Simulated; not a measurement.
Base system: SnO (space group P4/nmm, No. 129; a = 3.7685 Å, c = 4.5571 Å; layered, stacked along the Cartesian z axis; relaxed with 0.1 eV smearing). Axes: x, y, z lie along a, b, c of the conventional cell.

Structures relaxed with PBEsol-D3(BJ)/PAW, no SOC.

Base:

Simulated powder pattern, Cu Kα1, λ = 1.54056 Å (kinematic, ideal powder, no thermal factors, no anomalous dispersion; the 10 strongest lines at most, above 2 %, up to 2θ = 90°):

| 2θ (°) | I/Imax (%) | hkl |
|---|---|---|
| 30.76 | 100 | (101) |
| 33.60 | 29 | (110) |
| 39.52 | 9.4 | (002) |
| 48.26 | 18 | (200) |
| 52.82 | 27 | (112) |
| 58.33 | 31 | (211) |
| 64.07 | 9.3 | (202) |
| 66.29 | 11 | (103) |
| 79.00 | 6.4 | (301) |
| 86.10 | 10 | (213) |

One thing is altered: biaxial strain −1.80 %, plane normal [001], relaxed out of plane (Cartesian); in-plane vectors clamped, the third vector and the atoms free.

Task: Where do the lines fall after the change?

Result: 
Simulated powder pattern, Cu Kα1, λ = 1.54056 Å (kinematic, ideal powder, no thermal factors, no anomalous dispersion; the 10 strongest lines at most, above 2 %, up to 2θ = 90°):

| 2θ (°) | I/Imax (%) | hkl |
|---|---|---|
| 30.98 | 100 | (101) |
| 34.24 | 28 | (110) |
| 39.09 | 9.8 | (002) |
| 49.20 | 17 | (200) |
| 52.92 | 27 | (112) |
| 59.28 | 30 | (211) |
| 64.56 | 9.2 | (202) |
| 65.81 | 11 | (103) |
| 80.55 | 6.2 | (301) |
| 86.38 | 10 | (213) |

The indices refer to the base's conventional cell; one index is shown for lines that coincide.

Whether these cells are dynamically stable was not tested. All final runs are without spin polarisation.
